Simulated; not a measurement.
Total energies of slabs of the (110) face of bcc Nb (7.751 Å² a face), relaxed in the 1x1 cell at growing thickness on one mesh; they count from the potentials' own zero. For a series of one composition E(N) = N·e + 2γA once the faces are apart.

The numbers are results of PBE (plane waves to 420 eV, PAW), not measurements.

```tsv
slab	atoms N	E (eV)
2 atoms	2	-9102.532
3 atoms	3	-13654.811
4 atoms	4	-18207.129
5 atoms	5	?
6 atoms	6	-27311.681
7 atoms	7	-31863.974
8 atoms	8	-36416.257
10 atoms	10	-45520.815
```

**Question.** Fit a straight line y = a·x + b by least squares to the 7 complete rows (x: atoms N; y: E (eV)).

**Answer.** the means are x̄ = 5.7142857 and ȳ = -26011.02843; Σ(x − x̄)² = 49.429 and Σ(x − x̄)(y − ȳ) = -225012.986, so a = -4552.28584 and b = ȳ − a·x̄ = 2.0335. The largest residual is 0.0192. The slope estimates the bulk energy an atom (a separate bulk run gives -4552.2822 eV; the line also takes in the thinnest slabs, whose faces are hardly apart), and γ = b/2A = 2.10 J/m² (1 eV/Å² = 16.02 J/m²); the thickest slab against a separate bulk run gives 2.08 J/m².

**Question.** What does the line predict for the withheld row, 5 atoms, and what did the calculation give?

**Answer.** the line gives -22759.396; the calculation gave -22759.397, a miss of -0.001, well below the largest residual of the fitted rows, so so close a hit is partly luck.
